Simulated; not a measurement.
Mg2Sn: tensor shear ε_xy = +0.57 %

Start from Mg2Sn (space group Fm-3m, No. 225; a = 6.747 Å; relaxed with 0.1 eV smearing). Axes: x, y, z lie along the cube axes.

It is then changed as follows: a pure shear with ε_xy = ε_yx = 0.0057; the atoms relax in the strained cell.

Level of theory: PBEsol (plane waves to 420 eV, PAW, no spin-orbit coupling). k-mesh 15×15×15 (Γ-centred); smearing 0.1 eV (Fermi–Dirac).

| quantity | base | changed | shift |
|---|---|---|---|
| volume per atom | 25.60 Å³ | 25.60 Å³ | 0.00 Å³ |
| space group | Fm-3m (No. 225) | Immm (No. 71) | – |
| shortest interatomic distance | 2.922 Å | 2.915 Å | -0.007 Å |
| energy relative to the base (free energy F) | 0 meV/atom | +0.3 meV/atom | +0.3 meV/atom |
| pressure (mean of the normal stresses, compression positive) | 0.0 GPa | 0.0 GPa | 0.0 GPa |
| band gap | zero | zero | – |
| stress (xx, yy, zz, yz, xz, xy; compression positive) | – | (0.0, 0.0, 0.0, 0.0, 0.0, -0.3) GPa | – |

Final structure:

```
CELL_PARAMETERS angstrom
      0.01923     3.37356     3.37356
      3.37356     0.01923     3.37356
      3.39279     3.39279     0.00000
ATOMIC_POSITIONS crystal
  Mg 0.24890 0.24890 0.25110
  Mg 0.75110 0.75110 0.74890
  Sn 0.00000 0.00000 0.00000
```

Cost of the whole job for the changed cell (relaxation, final SCF and bands): around 90 core-seconds (rough).

No phonon test of stability was made.

The program is a code for electronic structure.
